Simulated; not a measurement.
Functionals compared on a constructed model of the (111) surface of silicon, (√3x√3)R30° Si adatom at H3 (bottom of the slab: 3 F on 3 bottom sites), in the program (plane waves, PAW). The structure was relaxed with PBE; the other rows are single points on it. Cutoff 420 eV (500 eV for r2SCAN).

Slab: 28 atoms, 12.8 Å thick at the start with caps and adatoms (thin: gaps and levels are the slab's own); k 5x5x1, smearing 0.025 eV, dipole-corrected; 6 atoms held, the rest relaxed; held to the start's symmetry, so lower structures may exist; spin-polarised, no spin-orbit, no U. The slab shows no gap over 0.04 eV on its mesh. The starting moment vanished. In PBE it lies 0.21 eV a 1x1 cell over the lowest computed structure of the same composition ((√3x√3)R30° Si adatom at T4). These notes are the PBE run's. r2SCAN: The program's check for a lower electronic state was not made.

```tsv
functional	work function of the top face (eV)	rough cost of the single point
PBE	4.16	–
r2SCAN	?	very roughly 8 core-minutes
```

### Question
Some entries are withheld; supply them.

### Answer

- r2SCAN, work function of the top face (eV): 4.19

The program is a quantum-chemistry and plane-wave code.
